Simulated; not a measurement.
We look at the formation energy of ScC (rock salt, Fm-3m) from the elements. Reaction: C (graphite) + Sc (hcp) → ScC (rock salt). Negative: the products are lower in energy. The value is per atom of the solid.

ScC (rock salt, Fm-3m), 2 atoms in the cell; this is a cell from a database of computed structures that this text hasn't matched to a measured one, k-point mesh 12×12×12 on the run's own vectors.
```
ScC
1.0
    0.00000     2.31917     2.31917
    2.31917     0.00000     2.31917
    2.31917     2.31917     0.00000
Sc C
1 1
Direct
  0.00000   0.00000   0.00000
  0.50000   0.50000   0.50000
```

C (graphite, P6₃/mmc), 4 atoms in the cell, k-point mesh 18×18×6 on the run's own vectors. Conventional cell: a = b = 2.465 Å, c = 6.741 Å, α = β = 90.00°, γ = 120.00°.

Sc (hcp, P6₃/mmc), 2 atoms in the cell, k-point mesh 24×24×12 on the run's own vectors. Conventional cell: a = b = 3.2668 Å, c = 5.0936 Å, α = β = 90.00°, γ = 120.00°.

Plane-wave PAW calculations with the program, its PAW set soft_1, cutoff 420 eV. The structures are at rest with PBE+D3(BJ); other levels are single points on them. Neutral cells; Fermi-Dirac smearing of at most 0.10 eV in the solids, energies taken to zero width. The lattices are those relaxed with PBE+D3(BJ), so at other levels the solids can be strained. A dispersion term (D3(BJ), or D4 for r2SCAN) was computed beside these levels and is taken off wherever the name lacks it. No zero-point or thermal terms.

What is the computed value (PBE)?

-0.15 eV/atom, for C (graphite) + Sc (hcp) → ScC (rock salt).
